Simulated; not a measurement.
Worked calculations on one periodic cell of amorphous Ta₁₆O₃₇N₂: Ta16O37N2, 55 atoms, volume 776.7 Å³, made by a melt-quench on the CHGNet potential and relaxed with DFT. O and N atoms were pushed apart under 1.9 Å during the dynamics, to hinder bonds among them. It is a model cell: composition and starting density were chosen by hand, and all elements were melted together. Cycles of charging were run to anneal it. The numbers are results of PBE, scalar-relativistic without spin-orbit coupling (plane waves to 420 eV, PAW), not measurements. Sampling: a 2×2×2 Γ-centred mesh; Fermi-Dirac width 0.02 eV; no spin polarisation. Its volume was held where the quench left it, its shape was held as a cube, and it stands at a mean pressure of -0.4 GPa with stress components up to 2.1 GPa; the relaxation ran on the zone centre alone. Its density ended at the set 7.515 g/cm³. The cell is small and was quenched far faster than a real film, so it is one sample of the glass.

Q: Count formal charges (Ta +5, O -2, N -3). What does the count lead one to expect at the Fermi level, and what does the calculation give?

A: 16 × (+5) + 37 × (-2) + 2 × (-3) = 0. The charges balance, so the anion-derived valence states can be full and a gap can open. On this mesh the highest filled and lowest empty level lie 2.54 eV apart, the PBE gap of this cell, with a localised state at one edge or both.

Four energies for an added electron at PBE on the zone centre alone (charged cells in a uniform background, spin-polarised): neutral at the neutral geometry -180731.080 eV; charged at the neutral geometry -180721.289 eV; charged and relaxed -180721.403 eV; neutral at the charged geometry -180730.913 eV.

Q: Find the two relaxation energies and their sum, the reorganisation energy.

A: On charging: -180721.289 − (-180721.403) = 0.114 eV. On discharging: -180730.913 − (-180731.080) = 0.167 eV. The sum is 0.281 eV. The carrier's level spreads over 9 of the 55 atoms' worth, so it counts as partly localised, most on one Ta atom with neighbours O 1.94 Å, O 1.98 Å, O 2.02 Å, O 2.03 Å, O 2.07 Å, O 2.09 Å (neutral geometry). The values are uncorrected: the image energy of a point charge in this cell, 2.84 × 14.40 / (2 × 9.2) = 2.2 eV before screening, is screened by electrons alone at the fixed geometry and by ions too after relaxing, and the carrier can be spread before it relaxes, so each term can be off by up to that value times 1/ε∞, some tenths of an eV. PBE's self-interaction favours spread-out carriers, so a hybrid can localise more.

Four energies for a hole at PBE on the zone centre alone (charged cells in a uniform background, spin-polarised): neutral at the neutral geometry -180731.080 eV; charged at the neutral geometry -180738.034 eV; charged and relaxed -180738.390 eV; neutral at the charged geometry -180730.519 eV.

Q: Find the two relaxation energies and their sum, the reorganisation energy.

A: On charging: -180738.034 − (-180738.390) = 0.356 eV. On discharging: -180730.519 − (-180731.080) = 0.561 eV. The sum is 0.917 eV. The carrier's level spreads over 3 of the 55 atoms' worth, so it counts as localised, most on one N atom with neighbours Ta 1.94 Å, Ta 1.98 Å, Ta 2.24 Å (neutral geometry). The values are uncorrected: the image energy of a point charge in this cell, 2.84 × 14.40 / (2 × 9.2) = 2.2 eV before screening, is screened by electrons alone at the fixed geometry and by ions too after relaxing, and the carrier can be spread before it relaxes, so each term can be off by up to that value times 1/ε∞, some tenths of an eV. PBE's self-interaction favours spread-out carriers, so a hybrid can localise more.
